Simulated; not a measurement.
Terminations of the (111) surface of fcc Ir, measured from the surface 'clean 1x1'. Atoms come from or go to: Ir: fcc Ir, Mn: fcc-type Mn, layered antiferromagnet, Pd: fcc Pd, S: ⅛ S8(g), Sn: beta tin. ΔE is the energy of forming the row's surface from that one (negative: more stable at these reservoirs); the vacuum level's shift is aligned on the shared bottom. No zero-point or thermal terms. These are constructed structures in small cells; real faces may alloy, dewet or reconstruct in larger ones, and not all known structures of the face are among them. Slabs of about 11 Å, Fermi-Dirac smearing of 0.1 eV. Bottom of the slabs: a bare face, its two planes held. Relaxed from the named starts with such symmetry as they have, on meshes of like density; energies extrapolated to zero smearing; spin only where a row says so; no spin-orbit coupling, no U. Brackets mark spin-polarised runs, whose order is one that fits the cell. A dash marks a value that is undefined for that row (no clear gap, or no work function of a gapped slab) or was not read reliably on its mesh.

The numbers are results of PBE (plane waves to 420 eV, PAW), not measurements.

| surface | atoms added per 1x1 | ΔE per 1x1 (eV) | shift of the vacuum level (eV) | work function (eV) |
|---|---|---|---|---|
| a layer of Pd in place of the third plane | -1 Ir, +1 Pd | 0.21 | 0.08 | 5.52 |
| a pseudomorphic layer of Pd in the other hollow | +1 Pd | (withheld) | -0.44 | 5.06 |
| (√3x√3)R30° layer of S, one a cell, on the site that continues the host's stacking | +0.333 S | (withheld) | -0.52 | 4.98 |
| (√3x√3)R30° surface alloy, Mn on one Ir site of the top plane [spin, 2.8 μB a cell] | -0.333 Ir, +0.333 Mn | (withheld) | -0.28 | 5.22 |
| one row in 4 of the top plane missing | -0.25 Ir | (withheld) | -0.35 | 5.15 |
| p(2x2) layer of Sn, one a cell, on the site that continues the host's stacking | +0.25 Sn | -0.38 | -1.05 | 4.44 |

Task: Complete the blanks.

Result: 
- a pseudomorphic layer of Pd in the other hollow, ΔE per 1x1 (eV): -0.27
- (√3x√3)R30° layer of S, one a cell, on the site that continues the host's stacking, ΔE per 1x1 (eV): -0.76
- (√3x√3)R30° surface alloy, Mn on one Ir site of the top plane [spin, 2.8 μB a cell], ΔE per 1x1 (eV): -0.19
- one row in 4 of the top plane missing, ΔE per 1x1 (eV): 0.30
